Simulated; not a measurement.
Cell of MoSSe on MoSSe on MoSSe (MoSSe trigonal-prismatic (1H); facing S atop Se, which symmetry holds and which is mostly a maximum against sliding), atoms relaxed in a fixed cell:

```yaml
crystal:
  lattice:
    - [3.21714, 0.00000, 0.00000]
    - [-1.60857, 2.78612, 0.00000]
    - [0.00000, 0.00000, 33.95000]
  atoms:
    - { symbol: S, position: [0.66667, 0.33333, 0.25148] }
    - { symbol: Mo, position: [0.33333, 0.66667, 0.29665] }
    - { symbol: Se, position: [0.66667, 0.33333, 0.34697] }
    - { symbol: S, position: [0.66667, 0.33333, 0.45224] }
    - { symbol: Mo, position: [0.33333, 0.66667, 0.49734] }
    - { symbol: Se, position: [0.66667, 0.33333, 0.54765] }
    - { symbol: S, position: [0.66667, 0.33333, 0.65291] }
    - { symbol: Mo, position: [0.33333, 0.66667, 0.69802] }
    - { symbol: Se, position: [0.66667, 0.33333, 0.74836] }
```

Computed with PBE+D3(BJ) (plane waves to 420 eV, PAW). No spin–orbit coupling; the runs are not spin-polarised. Its k-point mesh 12×12×1, Fermi–Dirac width 0.01 eV. A dipole correction is on.

Problem. Give the plane-averaged electrostatic potential energy of an electron along the normal (the smooth PAW potential), about its mean over the cell, from 5 Å under the lowest atom to 5 Å over the highest.

Solution. 
```
z (Å) | V (eV)
    3.678 | ############################## 6.97
    4.102 | ############################## 6.97
    4.527 | ############################## 6.97
    5.093 | ############################## 6.97
    5.517 | ############################## 6.96
    5.941 | ############################## 6.95
    6.366 | ############################## 6.91
    6.790 | ############################## 6.76
    7.214 | ############################# 6.19
    7.780 | ######################## 2.23
    8.205 | ################ -4.51
    8.629 | ############# -6.51
    9.053 | ############## -5.63
    9.478 | ########### -8.41
   10.044 |  -16.82
   10.468 | ###### -12.36
   10.892 | ############### -4.80
   11.317 | ################ -4.40
   11.741 | ################ -4.14
   12.307 | ################## -2.46
   12.731 | ######################### 2.71
   13.156 | ############################ 5.19
   13.580 | ############################ 5.73
   14.004 | ############################ 5.41
   14.429 | ########################## 3.48
   14.995 | ############### -4.94
   15.419 | ############ -7.18
   15.843 | ############# -6.46
   16.268 | ########## -8.68
   16.692 | # -16.37
   17.258 | #### -13.51
   17.682 | ############## -5.67
   18.107 | ############### -5.09
   18.531 | ############### -4.84
   18.955 | ################ -4.02
   19.521 | ####################### 1.76
   19.946 | ########################### 4.45
   20.370 | ############################ 5.04
   20.794 | ########################### 4.78
   21.219 | ######################### 2.99
   21.643 | ################# -3.25
   22.209 | ########### -7.81
   22.633 | ############ -7.23
   23.058 | ########## -8.95
   23.482 |  -16.76
   23.906 |  -16.86
   24.472 | ############# -6.56
   24.897 | ############## -5.75
   25.321 | ############## -5.53
   25.745 | ############### -4.78
   26.170 | #################### -1.19
   26.736 | ########################## 3.79
   27.160 | ########################### 4.55
   27.584 | ########################### 4.77
   28.009 | ########################### 4.83
   28.433 | ########################### 4.84
   28.858 | ########################### 4.85
   29.423 | ########################### 4.85
   29.848 | ########################### 4.85
   30.272 | ########################### 4.85
```
